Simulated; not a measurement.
BeS (model structure, from the rocksalt type, Fm-3m, No. 225), treated with PBE0 form with 20 % exact exchange (PAW).

Run with plane-wave cutoff 460 eV, 10×10×10 k mesh, Fermi–Dirac smearing 0.01 eV, scalar-relativistic PAW data made under PBE.

Cell (relaxed with PBEsol):

BeS is modelled in the cubic space group Fm-3m (No. 225), the rock salt structure, Pearson symbol cF8. Cell: a = b = c = 4.590 Å, α = β = γ = 90.00°. S on 4a is surrounded by 6 Be at 2.295 Å (octahedral). Be on 4b is surrounded by 6 S at 2.295 Å (octahedral). (Neighbours: up to the widest gap in distance over summed covalent radii, below 1.35, at either atom; cation-cation and far metal-metal contacts left out.)
(The calculation used a cell of 2 atoms; values per cell refer to that cell.)

### Question
What does this level give for the band gap, smallest direct gap on the k points sampled and Γ–Γ gap?

### Answer

- band gap: 2.14 eV (indirect)
- smallest direct gap on the k points sampled: 5.72 eV
- Γ–Γ gap: 7.46 eV

Note: the cell keeps the symmetry of its start, so it can be a saddle point; cell and atoms aren't relaxed at this level (pressure 1.8 GPa).

Computed values are for the static lattice.

A model structure was made by putting elements into a prototype or built by hand; it is no filed structure, need not be a known phase, and can be a saddle point held by its symmetry.
